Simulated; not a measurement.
# Sc on the B site in zinc-blende BN

Level of theory: PBE, PAW (plane waves to 420 eV). The supercell holds 64 host sites (2×2×2 repeats of a cell of 8 atoms), with a 2×2×2 shifted k-point sampling for the final energies. Site at the start: the B site. Finite-size correction: monopole term and site-potential alignment. Dielectric constants: PBE linear response of the host. Host gap at this level: 4.46 eV. Finite-size and sampling errors can reach tenths of an eV here. The semilocal functional narrows the gap, so deep levels can fall outside it. Spin–orbit coupling is left out. Each state is the lowest found from its start.

Charges with a result: +1, 0, −1. Others weren't obtained, and one of them could lie lower, also by skipping a charge.

| charge | moment (μB) | largest move off a lattice site (Å) | image correction with alignment (eV) |
|---|---|---|---|
| +1* | 1.0 | 0.36 | – |
| 0 | not spin-polarised | 0.31 | 0.00 |
| −1* | 1.0 | 0.33 | – |

* At this level the carrier isn't localised at the defect: at charge +1 holes occupy the valence band; at charge −1 electrons occupy the conduction band. Such a state is shallow or no state of the defect, and this cell gives it no level.

Flagged in the runs: a doubtful potential alignment.
